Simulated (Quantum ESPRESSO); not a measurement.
**Worked example: self-consistent single point of LaGa (Cmcm, 4 atoms in the cell) in Quantum ESPRESSO**

Method: PBEsol, GBRV 1.5 ultrasoft (PBESOL) pseudopotentials (plane waves; Quantum ESPRESSO).

Input as run:

```fortran
&control
   calculation = 'scf',
   prefix = 'scf',
   outdir = './work',
   pseudo_dir = './',
   tprnfor = .true.,
   tstress = .true.,
/
&system
   ibrav = 9,
   A = 4.59008000,
   B = 11.44361000,
   C = 4.25725000,
   nat = 4,
   ntyp = 2,
   ecutwfc = 50,
   ecutrho = 250,
   occupations = 'smearing',
   smearing = 'gauss',
   degauss = 0.0099958,
/
&electrons
   conv_thr = 1.0e-11,
   mixing_beta = 0.7,
/
ATOMIC_SPECIES
La   138.9055  la_pbesol_v1.uspp.F.UPF
Ga    69.7230  ga_pbesol_v1.4.uspp.F.UPF
ATOMIC_POSITIONS angstrom
La   -2.29504000   -4.12496366   -1.06431250
La   -2.29504000    4.12496366   -3.19293750
Ga   -2.29504000   -0.76923946   -1.06431250
Ga   -2.29504000    0.76923946   -3.19293750
K_POINTS automatic
5 5 5  0 0 0
```

The program printed (abridged):

```
     G-vector sticks info
     --------------------
     sticks:   dense  smooth     PW     G-vecs:    dense   smooth      PW
     Sum        1863    1499    445                50383    36055    5899

     bravais-lattice index     =            9
     lattice parameter (alat)  =       8.6740  a.u.
     unit-cell volume          =     754.5344 (a.u.)^3
     number of atoms/cell      =            4
     number of atomic types    =            2
     number of electrons       =        60.00
     number of Kohn-Sham states=           36
     kinetic-energy cutoff     =      50.0000  Ry
     charge density cutoff     =     250.0000  Ry
     scf convergence threshold =      1.0E-11
     mixing beta               =       0.7000
     number of iterations used =            8  plain     mixing
     Exchange-correlation= SLA  PW   PSX  PSC
                           (   1   4  10   8   0   0   0)

     crystal axes: (cart. coord. in units of alat)
               a(1) = (   0.500000   1.246559   0.000000 )
               a(2) = (  -0.500000   1.246559   0.000000 )
               a(3) = (   0.000000   0.000000   0.927489 )

     reciprocal axes: (cart. coord. in units 2 pi/alat)
               b(1) = (  1.000000  0.401104 -0.000000 )
               b(2) = ( -1.000000  0.401104  0.000000 )
               b(3) = (  0.000000 -0.000000  1.078180 )

     ./la_pbesol_v1.uspp.F.UPF
     Pseudo is Ultrasoft + core correction, Zval = 11.0
     Using radial grid of  995 points,  8 beta functions with:
     Q(r) pseudized with  8 coefficients,  rinner =    1.700   1.700   1.700
                                                       1.700   1.700   1.700
                                                       1.700

     ./ga_pbesol_v1.4.uspp.F.UPF
     Pseudo is Ultrasoft + core correction, Zval = 19.0
     Using radial grid of  871 points,  6 beta functions with:
     Q(r) pseudized with  8 coefficients,  rinner =    1.250   1.250   1.250
                                                       1.250   1.250

     atomic species   valence    mass     pseudopotential
     La               11.00   138.90550     La( 1.00)
     Ga               19.00    69.72300     Ga( 1.00)

      8 Sym. Ops., with inversion, found ( 4 have fractional translation)

   Cartesian axes

     site n.     atom                  positions (alat units)
         1        La     tau(   1) = (  -0.5000000  -0.8986692  -0.2318723  )
         2        La     tau(   2) = (  -0.5000000   0.8986692  -0.6956170  )
         3        Ga     tau(   3) = (  -0.5000000  -0.1675874  -0.2318723  )
         4        Ga     tau(   4) = (  -0.5000000   0.1675874  -0.6956170  )

     number of k points=    27  Gaussian smearing, width (Ry)=  0.0100
                       cart. coord. in units 2pi/alat
        k(    1) = (   0.0000000   0.0000000   0.0000000), wk =   0.0160000
        k(    2) = (   0.0000000   0.0000000   0.2156359), wk =   0.0320000
        k(    3) = (   0.0000000   0.0000000   0.4312718), wk =   0.0320000
   [... 24 lines left out ...]

     Dense  grid:    50383 G-vectors     FFT dimensions: (  60,  60,  48)

     Smooth grid:    36055 G-vectors     FFT dimensions: (  54,  54,  40)

     Initial potential from superposition of free atoms

     starting charge      57.9412, renormalised to      60.0000

     negative rho (up, down):  1.580E-01 0.000E+00

     Self-consistent Calculation

     iteration #  1     ecut=    50.00 Ry     beta= 0.70
     Davidson diagonalization with overlap
     ethr =  1.00E-02,  avg # of iterations =  2.0

     negative rho (up, down):  1.171E-01 0.000E+00

     total energy              =   -1029.41584541 Ry
     estimated scf accuracy    <       8.06816162 Ry

     iteration #  2     ecut=    50.00 Ry     beta= 0.70
     Davidson diagonalization with overlap
     ethr =  1.00E-02,  avg # of iterations =  3.1

     negative rho (up, down):  1.259E-01 0.000E+00

     total energy              =   -1033.27492810 Ry
     estimated scf accuracy    <       9.50967987 Ry

     iteration #  3     ecut=    50.00 Ry     beta= 0.70
     Davidson diagonalization with overlap
     ethr =  1.00E-02,  avg # of iterations =  2.3

     negative rho (up, down):  1.263E-01 0.000E+00

     total energy              =   -1034.43036927 Ry
     estimated scf accuracy    <       0.71539477 Ry

   [... 10 blocks of this kind left out ...]

     iteration # 14     ecut=    50.00 Ry     beta= 0.70
     Davidson diagonalization with overlap
     ethr =  2.20E-12,  avg # of iterations =  4.6

     negative rho (up, down):  1.171E-01 0.000E+00

     total energy              =   -1034.53707993 Ry
     estimated scf accuracy    <          1.1E-11 Ry

     iteration # 15     ecut=    50.00 Ry     beta= 0.70
     Davidson diagonalization with overlap
     ethr =  1.00E-13,  avg # of iterations =  6.5

     negative rho (up, down):  1.171E-01 0.000E+00

     End of self-consistent calculation

          k = 0.0000 0.0000 0.0000 (  4483 PWs)   bands (ev):

   -82.6398 -82.6323 -82.6320 -82.6286 -82.6205 -82.6198 -21.9468 -21.8400
    -5.9542  -5.6075  -5.5724  -5.4706  -5.2695  -5.2648  -3.3496  -3.2672
    -3.2465  -3.2415  -3.1767  -3.0822  -3.0789  -3.0664  -3.0517  -2.9939
     3.0123   6.5451   9.8509  10.0718  10.0723  10.7239  11.8029  11.8553
    12.1145  12.5188  12.6309  12.7771

          k = 0.0000 0.0000 0.2156 (  4498 PWs)   bands (ev):

   -82.6393 -82.6342 -82.6305 -82.6287 -82.6205 -82.6198 -21.9318 -21.8452
    -5.8838  -5.6427  -5.5915  -5.4808  -5.3995  -5.3273  -3.3573  -3.2545
    -3.2242  -3.2162  -3.1826  -3.0866  -3.0798  -3.0689  -3.0590  -2.9885
     3.3999   6.6410   9.1198   9.8527  10.2321  10.8983  11.0765  11.2512
    11.9767  12.5052  12.6979  12.7767

   [... 25 blocks of this kind left out ...]

     the Fermi energy is    10.7651 ev

!    total energy              =   -1034.53707993 Ry
     estimated scf accuracy    <          4.0E-12 Ry
     smearing contrib. (-TS)   =      -0.00251579 Ry
     internal energy E=F+TS    =   -1034.53456414 Ry

     The total energy is F=E-TS. E is the sum of the following terms:
     one-electron contribution =    -850.70164816 Ry
     hartree contribution      =     450.41746093 Ry
     xc contribution           =    -193.63857699 Ry
     ewald contribution        =    -440.61179992 Ry

     convergence has been achieved in  15 iterations

     negative rho (up, down):  1.171E-01 0.000E+00

     Forces acting on atoms (cartesian axes, Ry/au):

     atom    1 type  1   force =    -0.00000000    0.00235298    0.00000000
     atom    2 type  1   force =     0.00000000   -0.00235298    0.00000000
     atom    3 type  2   force =     0.00000000   -0.00019115    0.00000000
     atom    4 type  2   force =     0.00000000    0.00019115    0.00000000

     Total force =     0.003339     Total SCF correction =     0.000004

     negative rho (up, down):  1.171E-01 0.000E+00
          total   stress  (Ry/bohr**3)                   (kbar)     P=      -24.02
  -0.00018657   0.00000000   0.00000000          -27.45        0.00        0.00
   0.00000000  -0.00011685   0.00000000            0.00      -17.19        0.00
   0.00000000   0.00000000  -0.00018641            0.00        0.00      -27.42

   JOB DONE.
```

The run converged in 15 iterations.

The starting cell comes from a database of computed structures (which also holds hypothetical and non-ambient phases and stackings), without a prior relaxation at this level.

Cost on one core of a shared machine: roughly 4 min.
